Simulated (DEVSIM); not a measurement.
Structure: Ti/ZrO2/p-In0.53Ga0.47As capacitor, at 400 K.

| layer (left to right) | material | thickness (nm) | Na (cm⁻³) |
|---|---|---|---|
| 1 | ZrO2 | 2.50 | - |
| 2 | In0.53Ga0.47As | 13000 | 2e15 |

Metal gate on the left, work function 4.33 eV. Fixed charge at the semiconductor interface -5.3e10 cm⁻² (in units of +e); no interface traps.

The device is made up for the run: typed textbook-type constants, with dimensions and the other settings drawn at random. Values at 300 K; Nc and Nv go as T^1.5, mobilities as T to minus their exponent, the gap by Varshni's rule with the affinity fixed.

```tsv
parameter	ZrO2	In0.53Ga0.47As
gap (eV)	5.7	0.74
affinity (eV)	2.6	4.51
permittivity	25	13.9
Nc (cm⁻³)	-	2.1e17
Nv (cm⁻³)	-	7.7e18
Varshni α (eV/K)	-	0.00035
Varshni β (K)	-	190
```

Model (solved in DEVSIM): 1D Poisson equation in equilibrium, Boltzmann statistics, complete ionisation; no quantum confinement or tunnelling. Metal contacts follow the ideal Schottky-Mott rule: no Fermi-level pinning, no interface dipoles.

Q: Tabulate band edges, carrier densities and field at -0.45 V on the gate.

A: Energies count from the Fermi level of the right contact; mesh points crowd at the junctions.

```json
[
 {"x (μm)": "0.000", "Ec (eV)": "2.180", "Ev (eV)": "-3.520", "n (cm⁻³)": "< 1e2", "p (cm⁻³)": "< 1e2", "field (V/cm)": "8000"},
 {"x (μm)": "0.001017", "Ec (eV)": "2.181", "Ev (eV)": "-3.519", "n (cm⁻³)": "< 1e2", "p (cm⁻³)": "< 1e2", "field (V/cm)": "8000"},
 {"x (μm)": "0.002032", "Ec (eV)": "2.182", "Ev (eV)": "-3.518", "n (cm⁻³)": "< 1e2", "p (cm⁻³)": "< 1e2", "field (V/cm)": "8000"},
 {"x (μm)": "0.003142", "Ec (eV)": "0.272", "Ev (eV)": "-0.437", "n (cm⁻³)": "1.2e14", "p (cm⁻³)": "3.7e13", "field (V/cm)": "7400"},
 {"x (μm)": "0.006857", "Ec (eV)": "0.275", "Ev (eV)": "-0.434", "n (cm⁻³)": "1.1e14", "p (cm⁻³)": "4.0e13", "field (V/cm)": "7300"},
 {"x (μm)": "0.01421", "Ec (eV)": "0.281", "Ev (eV)": "-0.429", "n (cm⁻³)": "9.4e13", "p (cm⁻³)": "4.7e13", "field (V/cm)": "7100"},
 {"x (μm)": "0.03138", "Ec (eV)": "0.292", "Ev (eV)": "-0.417", "n (cm⁻³)": "6.7e13", "p (cm⁻³)": "6.6e13", "field (V/cm)": "6700"},
 {"x (μm)": "0.09328", "Ec (eV)": "0.329", "Ev (eV)": "-0.381", "n (cm⁻³)": "2.3e13", "p (cm⁻³)": "1.9e14", "field (V/cm)": "5100"},
 {"x (μm)": "0.2159", "Ec (eV)": "0.375", "Ev (eV)": "-0.334", "n (cm⁻³)": "6.1e12", "p (cm⁻³)": "7.3e14", "field (V/cm)": "2600"},
 {"x (μm)": "0.4853", "Ec (eV)": "0.406", "Ev (eV)": "-0.303", "n (cm⁻³)": "2.5e12", "p (cm⁻³)": "1.8e15", "field (V/cm)": "330"},
 {"x (μm)": "1.131", "Ec (eV)": "0.410", "Ev (eV)": "-0.299", "n (cm⁻³)": "2.2e12", "p (cm⁻³)": "2.0e15", "field (V/cm)": "≈ 0"},
 {"x (μm)": "3.458", "Ec (eV)": "0.410", "Ev (eV)": "-0.299", "n (cm⁻³)": "2.2e12", "p (cm⁻³)": "2.0e15", "field (V/cm)": "≈ 0"},
 {"x (μm)": "7.699", "Ec (eV)": "0.410", "Ev (eV)": "-0.299", "n (cm⁻³)": "2.2e12", "p (cm⁻³)": "2.0e15", "field (V/cm)": "≈ 0"},
 {"x (μm)": "10.73", "Ec (eV)": "0.410", "Ev (eV)": "-0.299", "n (cm⁻³)": "2.2e12", "p (cm⁻³)": "2.0e15", "field (V/cm)": "≈ 0"},
 {"x (μm)": "12.26", "Ec (eV)": "0.410", "Ev (eV)": "-0.299", "n (cm⁻³)": "2.2e12", "p (cm⁻³)": "2.0e15", "field (V/cm)": "≈ 0"},
 {"x (μm)": "12.69", "Ec (eV)": "0.410", "Ev (eV)": "-0.299", "n (cm⁻³)": "2.2e12", "p (cm⁻³)": "2.0e15", "field (V/cm)": "≈ 0"},
 {"x (μm)": "12.87", "Ec (eV)": "0.410", "Ev (eV)": "-0.299", "n (cm⁻³)": "2.2e12", "p (cm⁻³)": "2.0e15", "field (V/cm)": "≈ 0"},
 {"x (μm)": "12.95", "Ec (eV)": "0.410", "Ev (eV)": "-0.299", "n (cm⁻³)": "2.2e12", "p (cm⁻³)": "2.0e15", "field (V/cm)": "≈ 0"},
 {"x (μm)": "12.98", "Ec (eV)": "0.410", "Ev (eV)": "-0.299", "n (cm⁻³)": "2.2e12", "p (cm⁻³)": "2.0e15", "field (V/cm)": "≈ 0"},
 {"x (μm)": "12.99", "Ec (eV)": "0.410", "Ev (eV)": "-0.299", "n (cm⁻³)": "2.2e12", "p (cm⁻³)": "2.0e15", "field (V/cm)": "≈ 0"},
 {"x (μm)": "13.00", "Ec (eV)": "0.410", "Ev (eV)": "-0.299", "n (cm⁻³)": "2.2e12", "p (cm⁻³)": "2.0e15", "field (V/cm)": "≈ 0"},
 {"x (μm)": "13.00", "Ec (eV)": "0.410", "Ev (eV)": "-0.299", "n (cm⁻³)": "2.2e12", "p (cm⁻³)": "2.0e15", "field (V/cm)": "≈ 0"}
]
```
